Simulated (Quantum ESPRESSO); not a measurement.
## Worked example: self-consistent single point of CoAsS (P2_13, 12 atoms in the cell) in Quantum ESPRESSO

Computed with LDA (PZ), PSlibrary PAW (LDA) pseudopotentials (plane waves; Quantum ESPRESSO 7.5).

Input:

```fortran
&CONTROL
 calculation = 'scf'
 prefix = 'pwscf'
 outdir = './tmp'
 pseudo_dir = './'
 tprnfor = .true.
 tstress = .true.
/
&SYSTEM
 ibrav = 0
 nat = 12
 ntyp = 3
 ecutwfc = 55
 ecutrho = 330
 occupations = 'fixed'
 nbnd = 46
/
&ELECTRONS
 conv_thr = 1.0e-11
 mixing_beta = 0.4
/
ATOMIC_SPECIES
Co    58.9332  Co.pz-n-kjpaw_psl.1.0.0.UPF
As    74.9216  As.pz-n-kjpaw_psl.1.0.0.UPF
S     32.0600  S.pz-n-kjpaw_psl.1.0.0.UPF
CELL_PARAMETERS {angstrom}
   5.5575100000     0.0000000000     0.0000000000
   0.0000000000     5.5575100000     0.0000000000
   0.0000000000     0.0000000000     5.5575100000
ATOMIC_POSITIONS {angstrom}
Co    2.8172129692    2.7402970308    5.5190520308
Co    5.5190520308    2.8172129692    2.7402970308
Co    0.0384579692    0.0384579692    0.0384579692
Co    2.7402970308    5.5190520308    2.8172129692
As    3.4483238048    4.8879411952    0.6695688048
As    4.8879411952    0.6695688048    3.4483238048
As    0.6695688048    3.4483238048    4.8879411952
As    2.1091861952    2.1091861952    2.1091861952
S     2.1264144762    0.6523405238    4.9051694762
S     0.6523405238    4.9051694762    2.1264144762
S     4.9051694762    2.1264144762    0.6523405238
S     3.4310955238    3.4310955238    3.4310955238
K_POINTS {automatic}
3 3 3  0 0 0
```

Log, with long lists cut:

```
     file Co.pz-n-kjpaw_psl.1.0.0.UPF: wavefunction(s)  4S 3D renormalized
     file S.pz-n-kjpaw_psl.1.0.0.UPF: wavefunction(s)  3S 3P renormalized
     Message from routine setup:
     using ibrav=0 with symmetry is DISCOURAGED, use correct ibrav instead
     G-vector sticks info
     --------------------
     sticks:   dense  smooth     PW     G-vecs:    dense   smooth      PW
     Sum        2885    1933    517               117161    63989    9093

     bravais-lattice index     =            0
     lattice parameter (alat)  =      10.5022  a.u.
     unit-cell volume          =    1158.3435 (a.u.)^3
     number of atoms/cell      =           12
     number of atomic types    =            3
     number of electrons       =        80.00
     number of Kohn-Sham states=           46
     kinetic-energy cutoff     =      55.0000  Ry
     charge density cutoff     =     330.0000  Ry
     scf convergence threshold =      1.0E-11
     mixing beta               =       0.4000
     number of iterations used =            8  plain     mixing
     Exchange-correlation= SLA  PZ   NOGX NOGC
                           (   1   1   0   0   0   0   0)

     crystal axes: (cart. coord. in units of alat)
               a(1) = (   1.000000   0.000000   0.000000 )
               a(2) = (   0.000000   1.000000   0.000000 )
               a(3) = (   0.000000   0.000000   1.000000 )

     reciprocal axes: (cart. coord. in units 2 pi/alat)
               b(1) = (  1.000000  0.000000  0.000000 )
               b(2) = (  0.000000  1.000000  0.000000 )
               b(3) = (  0.000000  0.000000  1.000000 )

     ./Co.pz-n-kjpaw_psl.1.0.0.UPF
     Pseudo is Projector augmented-wave + core cor, Zval =  9.0
     Shape of augmentation charge: PSQ
     Using radial grid of 1193 points,  6 beta functions with:
     Q(r) pseudized with 0 coefficients

     ./As.pz-n-kjpaw_psl.1.0.0.UPF
     Pseudo is Projector augmented-wave + core cor, Zval =  5.0
     Shape of augmentation charge: PSQ
     Using radial grid of 1209 points,  4 beta functions with:
     Q(r) pseudized with 0 coefficients

     ./S.pz-n-kjpaw_psl.1.0.0.UPF
     Pseudo is Projector augmented-wave + core cor, Zval =  6.0
     Shape of augmentation charge: PSQ
     Using radial grid of 1151 points,  6 beta functions with:
     Q(r) pseudized with 0 coefficients

     atomic species   valence    mass     pseudopotential
     Co                9.00    58.93320     Co( 1.00)
     As                5.00    74.92160     As( 1.00)
     S                 6.00    32.06000     S ( 1.00)

     12 Sym. Ops. (no inversion) found ( 9 have fractional translation)

   Cartesian axes

     site n.     atom                  positions (alat units)
         1        Co     tau(   1) = (   0.5069200   0.4930800   0.9930800  )
         2        Co     tau(   2) = (   0.9930800   0.5069200   0.4930800  )
         3        Co     tau(   3) = (   0.0069200   0.0069200   0.0069200  )
         4        Co     tau(   4) = (   0.4930800   0.9930800   0.5069200  )
         5        As     tau(   5) = (   0.6204800   0.8795200   0.1204800  )
         6        As     tau(   6) = (   0.8795200   0.1204800   0.6204800  )
         7        As     tau(   7) = (   0.1204800   0.6204800   0.8795200  )
         8        As     tau(   8) = (   0.3795200   0.3795200   0.3795200  )
         9        S      tau(   9) = (   0.3826200   0.1173800   0.8826200  )
        10        S      tau(  10) = (   0.1173800   0.8826200   0.3826200  )
        11        S      tau(  11) = (   0.8826200   0.3826200   0.1173800  )
        12        S      tau(  12) = (   0.6173800   0.6173800   0.6173800  )

     number of k points=     4
                       cart. coord. in units 2pi/alat
        k(    1) = (   0.0000000   0.0000000   0.0000000), wk =   0.0740741
        k(    2) = (   0.0000000   0.0000000   0.3333333), wk =   0.4444444
        k(    3) = (   0.0000000   0.3333333   0.3333333), wk =   0.8888889
        k(    4) = (   0.3333333   0.3333333   0.3333333), wk =   0.5925926

     Dense  grid:   117161 G-vectors     FFT dimensions: (  64,  64,  64)

     Smooth grid:    63989 G-vectors     FFT dimensions: (  50,  50,  50)

     Initial potential from superposition of free atoms

     starting charge      79.9982, renormalised to      80.0000

     Self-consistent Calculation

     iteration #  1     ecut=    55.00 Ry     beta= 0.40
     Davidson diagonalization with overlap
     ethr =  1.00E-02,  avg # of iterations =  2.0

     total energy              =   -1562.74398288 Ry
     estimated scf accuracy    <       3.39009532 Ry

     iteration #  2     ecut=    55.00 Ry     beta= 0.40
     Davidson diagonalization with overlap
     ethr =  4.24E-03,  avg # of iterations =  7.5

     total energy              =   -1562.52020409 Ry
     estimated scf accuracy    <      23.92562809 Ry

     iteration #  3     ecut=    55.00 Ry     beta= 0.40
     Davidson diagonalization with overlap
     ethr =  4.24E-03,  avg # of iterations =  3.2

     total energy              =   -1564.22012006 Ry
     estimated scf accuracy    <       0.41817878 Ry

   [... 15 blocks of this kind left out ...]

     iteration # 19     ecut=    55.00 Ry     beta= 0.40
     Davidson diagonalization with overlap
     ethr =  1.89E-13,  avg # of iterations =  5.5

     total energy              =   -1564.46154336 Ry
     estimated scf accuracy    <          1.1E-11 Ry

     iteration # 20     ecut=    55.00 Ry     beta= 0.40
     Davidson diagonalization with overlap
     ethr =  1.00E-13,  avg # of iterations =  2.0

     End of self-consistent calculation

          k = 0.0000 0.0000 0.0000 (  8025 PWs)   bands (ev):

    -5.3494  -3.2337  -3.2337  -3.2337  -0.2761  -0.2761  -0.2761   1.0562
     4.4477   4.4477   4.4477   5.2716   5.2716   5.2716   5.8445   5.8445
     5.9320   5.9320   5.9320   6.9411   7.1080   7.1080   7.1080   7.5288
     7.5288   8.8642   8.8642   8.8642   9.1011   9.1011   9.1011   9.2452
     9.2452   9.4113   9.4113   9.4113   9.5452   9.5452   9.5452   9.5839
    11.1180  11.1180  11.1180  11.8147  13.3576  13.3576

          k = 0.0000 0.0000 0.3333 (  7985 PWs)   bands (ev):

    -4.9569  -3.9773  -3.1503  -3.1000  -0.4580  -0.1308   0.2668   0.4721
     3.9789   3.9859   4.2023   4.9062   4.9318   5.1688   6.0101   6.0168
     6.2977   6.3123   6.5438   6.9306   7.2535   7.2682   7.7019   8.0957
     8.1065   8.1625   8.5308   8.8876   9.0831   9.1124   9.2616   9.2966
     9.3540   9.4049   9.4705   9.5791   9.6573   9.7016   9.8924  10.0272
    11.1621  11.3385  11.5780  12.2211  12.6725  13.1204

   [... 2 blocks of this kind left out ...]

     highest occupied, lowest unoccupied level (ev):    10.2017   11.1180

!    total energy              =   -1564.46154336 Ry
     estimated scf accuracy    <          3.2E-12 Ry

     The total energy is the sum of the following terms:
     one-electron contribution =     -17.50931294 Ry
     hartree contribution      =      87.91304531 Ry
     xc contribution           =    -195.44279954 Ry
     ewald contribution        =    -335.89660783 Ry
     one-center paw contrib.   =   -1103.52586836 Ry

     convergence has been achieved in  20 iterations

     Forces acting on atoms (cartesian axes, Ry/au):

     atom    1 type  1   force =     0.00528333   -0.00528333   -0.00528333
     atom    2 type  1   force =    -0.00528333    0.00528333   -0.00528333
     atom    3 type  1   force =     0.00528333    0.00528333    0.00528333
     atom    4 type  1   force =    -0.00528333   -0.00528333    0.00528333
     atom    5 type  2   force =     0.00531217   -0.00531217    0.00531217
     atom    6 type  2   force =    -0.00531217    0.00531217    0.00531217
     atom    7 type  2   force =     0.00531217    0.00531217   -0.00531217
     atom    8 type  2   force =    -0.00531217   -0.00531217   -0.00531217
     atom    9 type  3   force =    -0.00850247    0.00850247   -0.00850247
     atom   10 type  3   force =     0.00850247   -0.00850247   -0.00850247
     atom   11 type  3   force =    -0.00850247   -0.00850247    0.00850247
     atom   12 type  3   force =     0.00850247    0.00850247    0.00850247

     Total force =     0.039257     Total SCF correction =     0.000001

          total   stress  (Ry/bohr**3)                   (kbar)     P=      -72.43
  -0.00049237   0.00000000   0.00000000          -72.43        0.00        0.00
   0.00000000  -0.00049237   0.00000000            0.00      -72.43        0.00
   0.00000000   0.00000000  -0.00049237            0.00        0.00      -72.43

   JOB DONE.
```

The run converged in 20 iterations.

The starting cell comes from a database of computed structures (which also holds hypothetical and non-ambient phases and stackings), without a prior relaxation at this level. With a pressure of about -7 GPa the cell is away from its equilibrium volume at this level.

Cost on one core of a shared machine: roughly 3 min.
